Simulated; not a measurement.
Adsorption energy and surface dipole of H on the 1x1 (111) surface of rock-salt TiN (cut with top plane N), one in a 2x2 cell, started at the site 'top N', worked from the runs' numbers; total energies count from the potentials' own zero.

Host crystal: rock-salt TiN, a metal or without a clear band gap (PBE).

These are PBE (plane waves to 420 eV, PAW) values and carry that method's errors.

Model: 29-atom slab, 6.9 Å thick at the start under the adsorbate (thin: gaps and levels are the slab's own), 5x5x1 mesh, Fermi-Dirac 0.1 eV, dipole correction, 12 atoms held, the rest relaxed; start symmetry kept, larger cells not searched; no spin, no spin-orbit, no U, no dispersion correction. At the end it is bonded to N. In PBE it is, or lies within 0.03 eV of, the lowest of the starts that converged.

```csv
quantity,value
slab with the adsorbate,-36192.428 eV
"clean slab, same cell and mesh",-36175.495 eV
"reference, ½ H2(g)",-15.872 eV
area of the cell,31.24 Å²
change of the step from the bottom to the top vacuum level,-1.511 eV
```

Q: What is the adsorption energy against this reference?

A: E(slab + adsorbate) − E(slab) − E(reference) = -1.06 eV, so in this state the adsorbate is more stable than in the reference, at a coverage of 3.20 a nm².

Q: What dipole does adsorption add to the slab along the outward normal (Helmholtz relation, ε₀ = 0.005526 e/(V·Å))?

A: p = −ε₀·A·ΔV = 0.261 e·Å = 1.25 D; its positive end points to the vacuum, which lowers the vacuum level.
